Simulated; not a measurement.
# InAs, response to strain

Start from InAs in the zinc blende structure (space group F-43m, No. 216; a = 6.1863 Å). Axes: x, y, z lie along the cube axes.

Strains are applied to the cell and any free atomic positions relax.

Calculations: PBE (PAW, no spin-orbit coupling).

Notes on the quantities. pressure: mean of the normal stresses, compression positive; energy relative to the base: free energy F.

```tsv
change	pressure	shortest interatomic distance	energy relative to the base
base	0.0 GPa	267.9 pm	0 meV/atom
uniaxial strain ε_zz = −1.50 %	0.8 GPa	…	+1.5 meV/atom
uniaxial strain ε_zz = −1.00 %	0.5 GPa	267.0 pm	+0.7 meV/atom
uniaxial strain ε_zz = −0.50 %	0.3 GPa	267.4 pm	+0.2 meV/atom
uniaxial strain ε_zz = +0.50 %	-0.2 GPa	…	+0.2 meV/atom
uniaxial strain ε_zz = +1.00 %	-0.5 GPa	…	+0.6 meV/atom
uniaxial strain ε_zz = +1.50 %	-0.7 GPa	269.2 pm	+1.4 meV/atom
uniaxial strain ε_zz = +2.00 %	-0.9 GPa	269.7 pm	+2.5 meV/atom
uniaxial strain ε_zz = +2.50 %	-1.1 GPa	270.1 pm	+3.9 meV/atom
uniaxial strain ε_zz = +3.00 %	-1.3 GPa	270.6 pm	…
```

### Question
What belongs in the blanks?

### Answer

- uniaxial strain ε_zz = −1.50 %, shortest interatomic distance: 266.5 pm
- uniaxial strain ε_zz = +0.50 %, shortest interatomic distance: 268.3 pm
- uniaxial strain ε_zz = +1.00 %, shortest interatomic distance: 268.8 pm
- uniaxial strain ε_zz = +3.00 %, energy relative to the base: +5.7 meV/atom

A case with no gap was solved on a k-mesh chosen for an insulator, which is coarse for it. No phonon test of stability was made. All final runs are without spin polarisation.
